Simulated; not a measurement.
Unnamed-code run on CdO2 (P-3m1, 3 atoms in the cell): self-consistent single point.

Method: LDA (PW92), default PAW files made with PBE (plane waves; the unnamed code).

```xyz
3
Lattice="3.4762 0.0000 0.0000 -1.7381 3.0105 0.0000 0.0000 0.0000 4.1481" Properties=species:S:1:pos:R:3 pbc="T T T"
Cd     0.0000     0.0000     0.0000
O      1.7381     1.0035     3.1350
O      0.0000     2.0070     1.0130
```

Reference input (self-consistent single point, DFT, LDA (PW92), plane waves, default PAW files made with PBE): kpoints.mp_grid.grid = 14 14 11; hamiltonian.xc = lda; hamiltonian.pseudopotentials = {kind: paw} (the program's default PAW files); scf.occupations.method = gaussian; scf.occupations.width = 0.0073 Ry. This run's input differs from it in these lines:

Unnamed-code input:
```diff
@@ -16,3 +16,3 @@
 scf:
-  occupations: { method: gaussian, width: 0.0073 Ry }
+  occupations: { method: gaussian, width: 0.0147 Ry }
 output:
```

The program printed (abridged):

```
SCF iter   1: F=—  HF=-9222.826526 eV  |F-HF|=—  |Δ(HF+E_count)|=         —  Δρ=1.69e-2  dr2=8.88e-2  ethr=1.77e-3  ⟨swp⟩=5.0  Hψ=17866  notcnv=0
all-band conjugate gradients solve this SCF's bands
preconditioner: auto → LDOS
SCF iter   2: F=—  HF=-9222.804431 eV  |F-HF|=—  |Δ(HF+E_count)|=   2.21e-2  Δρ=1.06e-2  dr2=2.07e-2  ethr=2.77e-4  ⟨swp⟩=2.1  Hψ=9276  notcnv=0
   [... lines left out ...]
SCF iter   5: F=—  HF=-9222.798085 eV  |F-HF|=—  |Δ(HF+E_count)|=   7.57e-5  Δρ=6.10e-4  dr2=1.58e-4  ethr=1.69e-6  ⟨swp⟩=1.5  Hψ=4942  notcnv=0
SCF iter   6: F=—  HF=-9222.798048 eV  |F-HF|=—  |Δ(HF+E_count)|=   3.77e-5  Δρ=2.14e-4  dr2=2.75e-5  ethr=4.94e-7  ⟨swp⟩=2.5  Hψ=6555  notcnv=0
SCF iter   7: F=—  HF=-9222.798060 eV  |F-HF|=—  |Δ(HF+E_count)|=   1.24e-5  Δρ=3.82e-5  dr2=4.10e-7  ethr=8.59e-8  ⟨swp⟩=2.7  Hψ=6667  notcnv=0
SCF iter   8: F=-9222.798060 eV  HF=-9222.798060 eV  |F-HF|=1.04e-8  |Δ(HF+E_count)|=   5.43e-8  Δρ=7.71e-6  dr2=2.02e-8  ethr=3.13e-10  ⟨swp⟩=5.0  Hψ=19007  notcnv=0
SCF 1 converged in 8 iterations: F = -9222.798060 eV  dr2 = 2.02e-8
Free energy (F): -9222.798060 eV
Internal energy: -9222.696845 eV  (E = F + TS)
E sigma→0 (E₀):  -9222.747452 eV
Entropy (-TS):   -0.101215 eV (-33.738 meV/atom)
Fermi energy:    5.959706 eV
--- Forces (eV/Å), atoms counted from 1 ---
  atom   1  Cd     0.00000000    -0.00000000     0.00000000
  atom   2  O      0.00000000    -0.00000000     0.51520951
  atom   3  O     -0.00000000     0.00000000    -0.51520951
--- Stress (GPa, compression-positive) ---
      -15.879690      -0.000000      -0.000000
       -0.000000     -15.879690       0.000000
       -0.000000       0.000000     -12.418736
  P = ⅓ Tr σ = -14.7260 GPa (-147.260 kbar)
  The stress holds the Pulay correction. Without it, at fixed plane waves, as pw.x and ABINIT print it: P = -15.5009 GPa
```

The run converged in 8 iterations. Against the reference run the free energy drops by 12.8 meV/atom, the pressure goes from -14.96 to -14.73 GPa and the largest force goes from 0.493 to 0.515 eV/Å.

The starting cell comes from a database of computed structures, without a prior relaxation at this level. It is a layered cell without O–O bonds, not the known CdO2, which is a cubic pyrite-type peroxide. The run is not spin-polarised, so a magnetic state was not tried. With a pressure of about -15 GPa the cell is away from its equilibrium volume at this level. The unnamed code's pressure includes its estimate of the finite-basis (Pulay) stress. Without the estimate this run gives -15.50 GPa. The run gives no clean gap (levels at the Fermi energy touch, overlap or are partly filled at this smearing), which alone does not show that the compound is a metal.
